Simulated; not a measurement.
Base system: PbS in the rock salt structure (space group Fm-3m, No. 225; a = 6.009 Å). Axes: x, y, z lie along the cube axes.

Method: PBE (plane waves to 420 eV, PAW, without spin-orbit coupling).

Strains are applied to the cell and any free atomic positions relax.

One change was made to it. Results:

```json
[
 {"quantity": "electron mass", "base": "0.16 mₑ (at L)", "after": "0.18 mₑ along z, 0.15 mₑ across (at L)"},
 {"quantity": "band gap", "base": "0.49 eV", "after": "0.39 eV"},
 {"quantity": "energy relative to the base (free energy F)", "base": "0 meV/atom", "after": "+0.9 meV/atom"},
 {"quantity": "pressure (mean of the normal stresses, compression positive)", "base": "0.00 GPa", "after": "0.00 GPa"}
]
```

### Question
What was done to the base?
A. tensor shear ε_xy = +0.57 %
B. tensor shear ε_xy = +1.71 %
C. tensor shear ε_xy = +1.14 %
D. tensor shear ε_xy = +2.00 %

### Answer
C, tensor shear ε_xy = +1.14 %. For comparison, the band gap in the other runs: tensor shear ε_xy = +2.00 % gives 0.31 eV; tensor shear ε_xy = +1.71 % gives 0.34 eV; tensor shear ε_xy = +0.57 % gives 0.44 eV.

With Pb present, leaving out spin-orbit coupling can change the band edges. Masses are band curvatures over ±0.01 Å⁻¹ around the edge. No phonon test of stability was made.

The program is a code for electronic structure.
